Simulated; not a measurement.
A structure of Re 3C with twin stacking, 12 layers (in a parent form that need not be the stable one) off equilibrium:

```xyz
12
Lattice="2.7687 0.0000 0.0000 -1.3844 2.3978 0.0000 0.0000 0.0000 27.1278" Properties=species:S:1:pos:R:3 pbc="T T T"
Re     0.0000     0.0000     0.0000
Re     0.0000     1.5985     2.2607
Re     0.0000     3.1970     4.5213
Re     0.0000     0.0000     6.7820
Re     0.0000     1.5985     9.0426
Re     0.0000     3.1970    11.3033
Re     0.0000     0.0000    13.5639
Re     0.0000     3.1970    15.8246
Re     0.0000     1.5985    18.0852
Re     0.0000     0.0000    20.3459
Re     0.0000     3.1970    22.6065
Re     0.0000     1.5985    24.8672
```

The numbers are results of PBE (plane waves to 420 eV, PAW), not measurements. Scalar-relativistic, without spin–orbit coupling. Its k-point mesh 27×27×4, Fermi–Dirac width 0.1 eV.

Q: What forces act on the atoms (eV/Å, in the order given), and what is the pressure?

A: 
| atom | Fx | Fy | Fz |
|---|---|---|---|
| Re1 | 0.000 | 0.000 | 0.000 |
| Re2 | 0.000 | 0.000 | -0.059 |
| Re3 | 0.000 | 0.000 | -0.128 |
| Re4 | 0.000 | 0.000 | 0.000 |
| Re5 | 0.000 | 0.000 | 0.128 |
| Re6 | 0.000 | 0.000 | 0.059 |
| Re7 | 0.000 | 0.000 | 0.000 |
| Re8 | 0.000 | 0.000 | -0.059 |
| Re9 | 0.000 | 0.000 | -0.128 |
| Re10 | 0.000 | 0.000 | 0.000 |
| Re11 | 0.000 | 0.000 | 0.128 |
| Re12 | 0.000 | 0.000 | 0.059 |

Pressure: -0.44 GPa.
